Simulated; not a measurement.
## Au: response to strain

Take Au in the fcc (Cu type) structure (space group Fm-3m, No. 225; a = 4.1579 Å; relaxed with 0.1 eV smearing) as the base. Axes: x, y, z lie along the cube axes.

Strains are applied to the cell and any free atomic positions relax; under biaxial strain the out-of-plane vector relaxes too.

Calculations: PBE, no spin-orbit coupling.

Notes on the quantities. energy relative to the base: free energy F.

```tsv
biaxial strain, plane normal [111], relaxed out of plane (%)	energy relative to the base (meV/atom)
-2.5	10.1
-2.08	6.5
-1.67	4.0
-1.25	?
-0.83	0.9
-0.42	0.2
0	0.0
```

### Question
Fit ΔE = Aε² + Bε³ (ε in %) to the rows shown and predict the withheld row.

### Answer
Least squares on the printed values gives A = 1.05 and B = -0.23 meV/atom (largest residual 0.1 meV/atom); this predicts 2.1 meV/atom, and the run gives 2.1 meV/atom, in agreement.

No phonon test of stability was made.
